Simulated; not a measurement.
Defect migration in InF3 (R-3c): interstitial Li, charge state +1. Level of theory: PBE, PAW (plane waves to 420 eV).

Cell of 96 host sites held at the relaxed PBE lattice; the Γ point alone; Fermi-Dirac width 0.01 eV, spin-restricted; finite-size errors left in. No zero-point or tunnelling terms. The charge state is imposed; whether it is stable for some Fermi level was not computed. Sites that were not tried may lie lower.

Barriers: single points on a 2×2×2 k-point mesh shifted by half a step along c at the bands' geometries.

Relaxed starting cell (atoms counted from 1):

```
CELL_PARAMETERS angstrom
     11.14830     0.00000     0.00000
     -5.57415     9.65471     0.00000
      0.00000     0.00000    14.59723
ATOMIC_POSITIONS crystal
  In 0.16585 0.33294 0.16534
  In 0.16748 0.83389 0.16532
  In 0.66663 0.33303 0.16403
  In 0.66669 0.83224 0.16529
  In 0.00003 0.99971 0.99723
  In 0.99968 0.50053 0.99965
  In 0.50115 0.00004 0.99957
  In 0.49915 0.49853 0.99959
  F  0.13606 0.47024 0.08371
  F  0.13426 0.96996 0.08456
  F  0.63790 0.47166 0.08313
  F  0.63791 0.97264 0.08674
  F  0.17851 0.17976 0.25176
  F  0.19624 0.69980 0.25140
  F  0.69392 0.19395 0.24836
  F  0.70115 0.69855 0.24936
  F  0.02977 0.16372 0.08455
  F  0.02703 0.66469 0.08680
  F  0.52805 0.16569 0.08310
  F  0.52936 0.66520 0.08362
  F  0.30123 0.00192 0.24947
  F  0.29986 0.49584 0.25139
  F  0.81982 0.99804 0.25172
  F  0.80574 0.49940 0.24834
  F  0.33496 0.36170 0.08672
  F  0.33447 0.86361 0.08362
  F  0.83399 0.36176 0.08314
  F  0.83595 0.86546 0.08450
  F  0.99777 0.29854 0.24947
  F  0.00169 0.82135 0.25173
  F  0.50025 0.30575 0.24832
  F  0.50381 0.80335 0.25136
  In 0.00000 0.99967 0.50644
  In 0.00163 0.50056 0.50094
  In 0.49921 0.99809 0.50098
  In 0.49921 0.50053 0.50095
  In 0.33773 0.17009 0.33278
  In 0.33331 0.66636 0.33305
  In 0.82954 0.16694 0.33277
  In 0.83279 0.66206 0.33272
  F  0.46742 0.13455 0.41738
  F  0.46977 0.63555 0.41580
  F  0.96863 0.12132 0.40502
  F  0.97135 0.63686 0.41509
  F  0.03120 0.36180 0.58222
  F  0.03095 0.86023 0.58186
  F  0.52990 0.36272 0.58162
  F  0.52867 0.86149 0.58387
  F  0.36298 0.33390 0.41513
  F  0.36421 0.83369 0.41578
  F  0.86522 0.33219 0.41740
  F  0.87828 0.84660 0.40507
  F  0.13937 0.17012 0.58185
  F  0.13827 0.66663 0.58383
  F  0.63705 0.16652 0.58170
  F  0.63791 0.66884 0.58226
  F  0.15320 0.03105 0.40517
  F  0.16601 0.52986 0.41576
  F  0.66584 0.02840 0.41517
  F  0.66752 0.53254 0.41735
  F  0.33313 0.47106 0.58383
  F  0.33086 0.96851 0.58222
  F  0.83321 0.46996 0.58168
  F  0.82962 0.96869 0.58189
  In 0.33448 0.16604 0.83272
  In 0.33331 0.66637 0.83561
  In 0.83371 0.16789 0.83276
  In 0.83187 0.66523 0.83276
  In 0.16779 0.33574 0.66861
  In 0.16822 0.83192 0.66862
  In 0.66671 0.33306 0.66570
  In 0.66399 0.83149 0.66866
  F  0.30407 0.30335 0.74990
  F  0.30597 0.80435 0.75165
  F  0.80402 0.30383 0.74871
  F  0.80412 0.80345 0.74903
  F  0.36374 0.02872 0.91605
  F  0.35989 0.52716 0.91873
  F  0.86268 0.03036 0.91628
  F  0.86233 0.52991 0.91731
  F  0.19623 0.00011 0.74897
  F  0.19536 0.50109 0.75161
  F  0.69642 0.00018 0.74993
  F  0.69593 0.49959 0.74872
  F  0.46984 0.33180 0.91727
  F  0.47250 0.83211 0.91876
  F  0.97099 0.33444 0.91613
  F  0.96944 0.83176 0.91626
  F  0.99967 0.19564 0.74903
  F  0.99957 0.69564 0.74992
  F  0.50009 0.19573 0.74866
  F  0.49864 0.69374 0.75164
  F  0.16799 0.13709 0.91627
  F  0.16764 0.63979 0.91884
  F  0.66789 0.13743 0.91727
  F  0.66529 0.63594 0.91610
  Li 0.99998 0.99971 0.29692
```
Cell charge +1.

End state 1 differs by these moves (Å; atoms that move under 0.08 Å are left out):

```tsv
atom	element	Δx	Δy	Δz
10	F	-0.13	-0.02	0.16
17	F	0.08	-0.11	0.15
28	F	0.05	0.12	0.16
43	F	-0.05	0.12	0.16
52	F	-0.08	-0.11	0.16
57	F	0.13	-0.02	0.15
97	Li	0.00	0.00	-1.37
```

**Question.** What is the computed forward and backward barriers to end state 1 (PBE, PAW)?

**Answer.** forward 0.056 eV, backward 0.056 eV; at the saddle point atom 97 has neighbours 3 F at 1.98 Å. The saddle point's order was not checked, and it lies on a symmetry element of the cell, where a band can be held.

End state 2 differs by these moves (Å; atoms that move under 0.08 Å are left out):

| atom | element | Δx | Δy | Δz |
|---|---|---|---|---|
| 4 | In | -0.01 | 0.01 | -0.08 |
| 13 | F | 0.10 | 0.17 | -0.02 |
| 16 | F | -0.11 | 0.13 | 0.17 |
| 23 | F | -0.29 | -0.11 | 0.14 |
| 30 | F | 0.08 | -0.16 | -0.01 |
| 32 | F | 0.11 | -0.01 | 0.14 |
| 33 | In | -0.01 | 0.01 | -0.08 |
| 42 | F | 0.10 | 0.17 | -0.02 |
| 43 | F | -0.11 | 0.13 | 0.17 |
| 52 | F | -0.29 | -0.11 | 0.14 |
| 57 | F | 0.11 | -0.01 | 0.14 |
| 59 | F | 0.08 | -0.16 | -0.01 |
| 97 | Li | -2.79 | -1.61 | 1.06 |

**Question.** Estimate the forward and backward barriers to end state 2 that PBE, PAW returns for this input.

**Answer.** forward 0.35 eV, backward 0.35 eV; at the saddle point atom 97 has neighbours 2 F at 1.83, 2 F at 1.96 Å. The saddle point's order was not checked, and it lies on a symmetry element of the cell, where a band can be held.
